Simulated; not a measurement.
ZrO₂ (Pnma, No. 62, 12 atoms in the cell; start mp-755089; a measured phase of this formula has another space group), treated with r²SCAN+rVV10 (PAW).

Settings: plane-wave cutoff 560 eV, 6×10×6 k mesh (along the axes of the cell as run), Fermi–Dirac smearing 0.01 eV, scalar-relativistic PAW data made under PBE.

Cell (relaxed at this level):

```yaml
crystal:
  lattice:
    - [7.65337, 0.00000, 0.00000]
    - [0.00000, 3.43522, 0.00000]
    - [0.00000, 0.00000, 5.40044]
  atoms:
    - { symbol: Zr, position: [0.83103, 0.25000, 0.14646] }
    - { symbol: Zr, position: [0.16897, 0.75000, 0.85354] }
    - { symbol: Zr, position: [0.66897, 0.75000, 0.64646] }
    - { symbol: Zr, position: [0.33103, 0.25000, 0.35354] }
    - { symbol: O, position: [0.11042, 0.25000, 0.10669] }
    - { symbol: O, position: [0.88958, 0.75000, 0.89331] }
    - { symbol: O, position: [0.38958, 0.75000, 0.60669] }
    - { symbol: O, position: [0.61042, 0.25000, 0.39331] }
    - { symbol: O, position: [0.35820, 0.75000, 0.12696] }
    - { symbol: O, position: [0.64180, 0.25000, 0.87304] }
    - { symbol: O, position: [0.14180, 0.25000, 0.62696] }
    - { symbol: O, position: [0.85820, 0.75000, 0.37304] }
```

Question: Predict the band gap and direct gap at Γ.

Answer: 
band gap: 4.70 eV (on the SCF k mesh)
direct gap at Γ: 4.95 eV

Note: the relaxation could not lower the start's symmetry, so the cell can be a saddle point above a distorted one.

Spin–orbit coupling is not included.

Computed values are for the static lattice.

A start named mp-… is a Materials Project structure, which need not be a measured phase.

The program is an electronic-structure code.
